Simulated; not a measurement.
## SnTe, element substitutions

The reference is SnTe in the rock salt structure (space group Fm-3m, No. 225; a = 6.409 Å).

Each row replaces one element on all its sites; cell and atoms are relaxed.

Method: PBE (PAW; 420 eV plane waves; spin-orbit coupling left out).

Before the change:

| Item | Value |
|---|---|
| Volume per atom | 32.91 Å³ |

**Question.** The aim is a volume per atom between 27.16 Å³ and 29.46 Å³. Which of these changes reaches it?
A. Te → Ir
B. Sn → Cd
C. Sn → H

**Answer.** B, Sn → Cd. It gives 28.73 Å³; Te → Ir gives 19.98 Å³; Sn → H gives 15.33 Å³. Changes not listed may reach it too

No phonon test of stability was made. As relaxed here, SnIr and TeH are hypothetical phases, not in the database extracts checked. All final runs are without spin polarisation. An odd electron count without spin: SnIr and TeH. This is not the structure that CdTe has at room temperature and ambient pressure.
